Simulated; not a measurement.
Consider this model of molten silicon carbide (Si₁₂₀C₇₂). The frame is taken from the liquid, at a set temperature of 3500 K (mean kinetic temperature of the stretch 3707 K), run with the CHGNet potential and a short-range wall. The volume is set by the preparation, not predicted. It is a model cell: composition and starting density were chosen by hand, and all elements were melted together. Levels lie close to the Fermi energy in this frame, and no moments were tried. The stretch lasted under a few ps.

```yaml
crystal:
  lattice:
    - [13.60138, 0.00000, 0.00000]
    - [0.00000, 13.60138, 0.00000]
    - [0.00000, 0.00000, 13.60138]
  atoms:
    - { symbol: Si, position: [0.65881, 0.51609, 0.83226] }
    - { symbol: Si, position: [0.36389, 0.56576, 0.54201] }
    - { symbol: Si, position: [0.52322, 0.42876, 0.93365] }
    - { symbol: Si, position: [0.49290, 0.16671, 0.79532] }
    - { symbol: Si, position: [0.95390, 0.02793, 0.93770] }
    - { symbol: Si, position: [0.13367, 0.95076, 0.01623] }
    - { symbol: Si, position: [0.13057, 0.14720, 0.19523] }
    - { symbol: Si, position: [0.21433, 0.19147, 0.93510] }
    - { symbol: Si, position: [0.23377, 0.56338, 0.86731] }
    - { symbol: Si, position: [0.18153, 0.29098, 0.58998] }
    - { symbol: Si, position: [0.37246, 0.70084, 0.27309] }
    - { symbol: Si, position: [0.05917, 0.10421, 0.70590] }
    - { symbol: Si, position: [0.66852, 0.89145, 0.56818] }
    - { symbol: Si, position: [0.66790, 0.38690, 0.51780] }
    - { symbol: Si, position: [0.12507, 0.31473, 0.82696] }
    - { symbol: Si, position: [0.36820, 0.80115, 0.67608] }
    - { symbol: Si, position: [0.50953, 0.59253, 0.21765] }
    - { symbol: Si, position: [0.82011, 0.62020, 0.14569] }
    - { symbol: Si, position: [0.31247, 0.95273, 0.03712] }
    - { symbol: Si, position: [0.29983, 0.15027, 0.27444] }
    - { symbol: Si, position: [0.34283, 0.42670, 0.07869] }
    - { symbol: Si, position: [0.46129, 0.44171, 0.40729] }
    - { symbol: Si, position: [0.55332, 0.37745, 0.10151] }
    - { symbol: Si, position: [0.50682, 0.91114, 0.18597] }
    - { symbol: Si, position: [0.89620, 0.75109, 0.59767] }
    - { symbol: Si, position: [0.25391, 0.68854, 0.45099] }
    - { symbol: Si, position: [0.17844, 0.71430, 0.31024] }
    - { symbol: Si, position: [0.22219, 0.40717, 0.75145] }
    - { symbol: Si, position: [0.27914, 0.09593, 0.81442] }
    - { symbol: Si, position: [0.65436, 0.19691, 0.87608] }
    - { symbol: Si, position: [0.78321, 0.08830, 0.13328] }
    - { symbol: Si, position: [0.77929, 0.79398, 0.15005] }
    - { symbol: Si, position: [0.17090, 0.28748, 0.29238] }
    - { symbol: Si, position: [0.82613, 0.65832, 0.36433] }
    - { symbol: Si, position: [0.95646, 0.47811, 0.14382] }
    - { symbol: Si, position: [0.82561, 0.17076, 0.67907] }
    - { symbol: Si, position: [0.32030, 0.93380, 0.20086] }
    - { symbol: Si, position: [0.08835, 0.53517, 0.72036] }
    - { symbol: Si, position: [0.78338, 0.67060, 0.94098] }
    - { symbol: Si, position: [0.87012, 0.02388, 0.63288] }
    - { symbol: Si, position: [0.41138, 0.31429, 0.76283] }
    - { symbol: Si, position: [0.75630, 0.80275, 0.73483] }
    - { symbol: Si, position: [0.93595, 0.76580, 0.03162] }
    - { symbol: Si, position: [0.05921, 0.15974, 0.97559] }
    - { symbol: Si, position: [0.61427, 0.03428, 0.55893] }
    - { symbol: Si, position: [0.00159, 0.29094, 0.15368] }
    - { symbol: Si, position: [0.99581, 0.63624, 0.48000] }
    - { symbol: Si, position: [0.64297, 0.23619, 0.36344] }
    - { symbol: Si, position: [0.99613, 0.96780, 0.77738] }
    - { symbol: Si, position: [0.50860, 0.75039, 0.23872] }
    - { symbol: Si, position: [0.55700, 0.57681, 0.01009] }
    - { symbol: Si, position: [0.95101, 0.26367, 0.94521] }
    - { symbol: Si, position: [0.41392, 0.75672, 0.46532] }
    - { symbol: Si, position: [0.49638, 0.43781, 0.74642] }
    - { symbol: Si, position: [0.94959, 0.47393, 0.85190] }
    - { symbol: Si, position: [0.29158, 0.28392, 0.43830] }
    - { symbol: Si, position: [0.31237, 0.64015, 0.01993] }
    - { symbol: Si, position: [0.13436, 0.83888, 0.50564] }
    - { symbol: Si, position: [0.68797, 0.06742, 0.30445] }
    - { symbol: Si, position: [0.46133, 0.66525, 0.85395] }
    - { symbol: Si, position: [0.29145, 0.69030, 0.75355] }
    - { symbol: Si, position: [0.06583, 0.98798, 0.16895] }
    - { symbol: Si, position: [0.87130, 0.35418, 0.75979] }
    - { symbol: Si, position: [0.26878, 0.99984, 0.68666] }
    - { symbol: Si, position: [0.30156, 0.43831, 0.24876] }
    - { symbol: Si, position: [0.86698, 0.47945, 0.99658] }
    - { symbol: Si, position: [0.99466, 0.41494, 0.60017] }
    - { symbol: Si, position: [0.11899, 0.53087, 0.39149] }
    - { symbol: Si, position: [0.62500, 0.19274, 0.13806] }
    - { symbol: Si, position: [0.62445, 0.02034, 0.11573] }
    - { symbol: Si, position: [0.64311, 0.87511, 0.87336] }
    - { symbol: Si, position: [0.56973, 0.75027, 0.98971] }
    - { symbol: Si, position: [0.29110, 0.76609, 0.15976] }
    - { symbol: Si, position: [0.50581, 0.10273, 0.97115] }
    - { symbol: Si, position: [0.40900, 0.58162, 0.70640] }
    - { symbol: Si, position: [0.55664, 0.87542, 0.68369] }
    - { symbol: Si, position: [0.98069, 0.11222, 0.33455] }
    - { symbol: Si, position: [0.67830, 0.90634, 0.30174] }
    - { symbol: Si, position: [0.99762, 0.95492, 0.53280] }
    - { symbol: Si, position: [0.81457, 0.17046, 0.39306] }
    - { symbol: Si, position: [0.51531, 0.46367, 0.57393] }
    - { symbol: Si, position: [0.27428, 0.22374, 0.10660] }
    - { symbol: Si, position: [0.94966, 0.68977, 0.74884] }
    - { symbol: Si, position: [0.85473, 0.58149, 0.54312] }
    - { symbol: Si, position: [0.79561, 0.03866, 0.48388] }
    - { symbol: Si, position: [0.67818, 0.61526, 0.23908] }
    - { symbol: Si, position: [0.68042, 0.56257, 0.56100] }
    - { symbol: Si, position: [0.11814, 0.70670, 0.01464] }
    - { symbol: Si, position: [0.50862, 0.35246, 0.27040] }
    - { symbol: Si, position: [0.00661, 0.74955, 0.25268] }
    - { symbol: Si, position: [0.98230, 0.95110, 0.37867] }
    - { symbol: Si, position: [0.48865, 0.94352, 0.83452] }
    - { symbol: Si, position: [0.79498, 0.35236, 0.17221] }
    - { symbol: Si, position: [0.01591, 0.81025, 0.89790] }
    - { symbol: Si, position: [0.42276, 0.34133, 0.52101] }
    - { symbol: Si, position: [0.95274, 0.50030, 0.31081] }
    - { symbol: Si, position: [0.62994, 0.68260, 0.37256] }
    - { symbol: Si, position: [0.15928, 0.55249, 0.20844] }
    - { symbol: Si, position: [0.54760, 0.66945, 0.59527] }
    - { symbol: Si, position: [0.18246, 0.81172, 0.90773] }
    - { symbol: Si, position: [0.12010, 0.45954, 0.96093] }
    - { symbol: Si, position: [0.43730, 0.19538, 0.09809] }
    - { symbol: Si, position: [0.71568, 0.35965, 0.85703] }
    - { symbol: Si, position: [0.46845, 0.27861, 0.91626] }
    - { symbol: Si, position: [0.45454, 0.07200, 0.24853] }
    - { symbol: Si, position: [0.19564, 0.68554, 0.61338] }
    - { symbol: Si, position: [0.78691, 0.07135, 0.83286] }
    - { symbol: Si, position: [0.66714, 0.42826, 0.25994] }
    - { symbol: Si, position: [0.02012, 0.33996, 0.38274] }
    - { symbol: Si, position: [0.04016, 0.62684, 0.89544] }
    - { symbol: Si, position: [0.78931, 0.44827, 0.40122] }
    - { symbol: Si, position: [0.72223, 0.15612, 0.00089] }
    - { symbol: Si, position: [0.19973, 0.13109, 0.44733] }
    - { symbol: Si, position: [0.09393, 0.81645, 0.66402] }
    - { symbol: Si, position: [0.52326, 0.92250, 0.00038] }
    - { symbol: Si, position: [0.14604, 0.39089, 0.17735] }
    - { symbol: Si, position: [0.40285, 0.91964, 0.37329] }
    - { symbol: Si, position: [0.19572, 0.44823, 0.53127] }
    - { symbol: Si, position: [0.49906, 0.12095, 0.46872] }
    - { symbol: Si, position: [0.21913, 0.94712, 0.36008] }
    - { symbol: C, position: [0.79905, 0.75033, 0.05112] }
    - { symbol: C, position: [0.21883, 0.65552, 0.11216] }
    - { symbol: C, position: [0.98011, 0.11898, 0.82220] }
    - { symbol: C, position: [0.87300, 0.05214, 0.30014] }
    - { symbol: C, position: [0.42145, 0.69918, 0.61377] }
    - { symbol: C, position: [0.03821, 0.20743, 0.42656] }
    - { symbol: C, position: [0.78631, 0.92988, 0.65073] }
    - { symbol: C, position: [0.69244, 0.37994, 0.67063] }
    - { symbol: C, position: [0.86594, 0.80285, 0.91304] }
    - { symbol: C, position: [0.73945, 0.42234, 0.05774] }
    - { symbol: C, position: [0.28741, 0.17756, 0.54845] }
    - { symbol: C, position: [0.38838, 0.19303, 0.48791] }
    - { symbol: C, position: [0.33761, 0.47708, 0.89283] }
    - { symbol: C, position: [0.98642, 0.29878, 0.80458] }
    - { symbol: C, position: [0.76173, 0.30504, 0.68127] }
    - { symbol: C, position: [0.56116, 0.13695, 0.35493] }
    - { symbol: C, position: [0.78289, 0.28979, 0.96082] }
    - { symbol: C, position: [0.29119, 0.12150, 0.65785] }
    - { symbol: C, position: [0.84041, 0.72494, 0.84480] }
    - { symbol: C, position: [0.95140, 0.51801, 0.70419] }
    - { symbol: C, position: [0.20237, 0.11406, 0.69639] }
    - { symbol: C, position: [0.11781, 0.93056, 0.27231] }
    - { symbol: C, position: [0.65539, 0.61646, 0.91906] }
    - { symbol: C, position: [0.30244, 0.84490, 0.33041] }
    - { symbol: C, position: [0.86445, 0.29127, 0.35333] }
    - { symbol: C, position: [0.49008, 0.44102, 0.19226] }
    - { symbol: C, position: [0.42245, 0.89755, 0.51981] }
    - { symbol: C, position: [0.67017, 0.91709, 0.17392] }
    - { symbol: C, position: [0.92499, 0.76826, 0.45886] }
    - { symbol: C, position: [0.53870, 0.88872, 0.33507] }
    - { symbol: C, position: [0.94239, 0.64658, 0.11638] }
    - { symbol: C, position: [0.03901, 0.69684, 0.13201] }
    - { symbol: C, position: [0.17292, 0.58474, 0.53204] }
    - { symbol: C, position: [0.82879, 0.16688, 0.52263] }
    - { symbol: C, position: [0.95365, 0.85065, 0.43058] }
    - { symbol: C, position: [0.37128, 0.39096, 0.94232] }
    - { symbol: C, position: [0.03794, 0.31167, 0.66685] }
    - { symbol: C, position: [0.78858, 0.98779, 0.36375] }
    - { symbol: C, position: [0.36498, 0.55777, 0.38963] }
    - { symbol: C, position: [0.06692, 0.42812, 0.48990] }
    - { symbol: C, position: [0.88845, 0.27670, 0.24661] }
    - { symbol: C, position: [0.40305, 0.55632, 0.28797] }
    - { symbol: C, position: [0.29720, 0.33660, 0.30358] }
    - { symbol: C, position: [0.72073, 0.79196, 0.34316] }
    - { symbol: C, position: [0.03556, 0.16792, 0.52385] }
    - { symbol: C, position: [0.03831, 0.40038, 0.09209] }
    - { symbol: C, position: [0.06620, 0.84883, 0.29550] }
    - { symbol: C, position: [0.65309, 0.75301, 0.66392] }
    - { symbol: C, position: [0.81074, 0.82285, 0.29829] }
    - { symbol: C, position: [0.64746, 0.29789, 0.24968] }
    - { symbol: C, position: [0.71341, 0.09297, 0.72718] }
    - { symbol: C, position: [0.06274, 0.95172, 0.91238] }
    - { symbol: C, position: [0.06177, 0.95692, 0.67065] }
    - { symbol: C, position: [0.87151, 0.48627, 0.62182] }
    - { symbol: C, position: [0.05813, 0.22431, 0.62025] }
    - { symbol: C, position: [0.82249, 0.44083, 0.87058] }
    - { symbol: C, position: [0.45071, 0.90847, 0.60376] }
    - { symbol: C, position: [0.11851, 0.99610, 0.46801] }
    - { symbol: C, position: [0.86906, 0.72102, 0.25557] }
    - { symbol: C, position: [0.61608, 0.07805, 0.77894] }
    - { symbol: C, position: [0.61133, 0.96479, 0.78869] }
    - { symbol: C, position: [0.32116, 0.90298, 0.91079] }
    - { symbol: C, position: [0.03294, 0.66454, 0.35650] }
    - { symbol: C, position: [0.45184, 0.36653, 0.64453] }
    - { symbol: C, position: [0.89891, 0.02530, 0.19503] }
    - { symbol: C, position: [0.42120, 0.66927, 0.97661] }
    - { symbol: C, position: [0.31559, 0.93402, 0.80889] }
    - { symbol: C, position: [0.36872, 0.14288, 0.72948] }
    - { symbol: C, position: [0.75072, 0.47211, 0.63031] }
    - { symbol: C, position: [0.93481, 0.60132, 0.99805] }
    - { symbol: C, position: [0.53780, 0.70957, 0.47097] }
    - { symbol: C, position: [0.08092, 0.06196, 0.53828] }
```

Method: PBE, scalar-relativistic without spin-orbit coupling (plane waves to 420 eV, PAW). Sampling: the zone centre alone; Fermi-Dirac width 0.1 eV; no spin polarisation. One k-point is coarse where levels lie close to the Fermi energy, as here: forces can move by some tenths of an eV/Å on a denser mesh.

Q: What static pressure (without the ions' kinetic part) does the frame have on this sampling and cutoff?

A: 10.48 GPa

Q: Which atoms bear the largest forces, and how large is the r.m.s. force component?

A: Si32 (15.18 eV/Å along [-0.26, 0.50, 0.83]), C121 (12.26 eV/Å along [0.06, -0.48, -0.87]), C138 (11.92 eV/Å along [0.58, 0.55, -0.61]), C141 (9.61 eV/Å along [-0.78, -0.06, 0.62]), Si65 (9.52 eV/Å along [0.21, 0.91, -0.37]), Si64 (9.36 eV/Å along [-0.09, -0.98, -0.17]), C163 (9.31 eV/Å along [0.10, -0.80, 0.59]), C147 (9.08 eV/Å along [-0.30, -0.12, -0.95]). The r.m.s. component is 2.26 eV/Å.
